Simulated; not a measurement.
# KNbO3: point defects

The reference is a 10-atom supercell of KNbO$_{3}$ in the cubic perovskite structure (space group Pm-3m, No. 221; a = 4.027 Å) at its relaxed geometry.

One neutral defect a cell, atoms relaxed at fixed cell.

The values are results of PBE/PAW, scalar-relativistic without spin-orbit coupling, earlier PAW set, not measurements.

```tsv
variant	largest displacement of a host atom from its site in the perfect cell	pressure
perfect supercell	–	0.0 GPa
Y on a Nb site	0.47 Å	22.6 GPa
O on a K site (antisite)	0.21 Å	0.8 GPa
Nb vacancy	0.07 Å	5.3 GPa
K vacancy	0.17 Å	-1.8 GPa
```

Other magnetic orders, which the real material may have, were not ruled out. In so small a cell the defect repeats every few ångströms: this is an ordered compound, not a dilute defect. The mesh was chosen for an insulator and is coarse for the gapless case. No Hubbard U is applied, and correlation can decide whether such a compound is a metal. Many cubic perovskites are stable only at high temperature; tilts and polar distortions were not tested. This is not the structure that KNbO3 has at room temperature and ambient pressure.
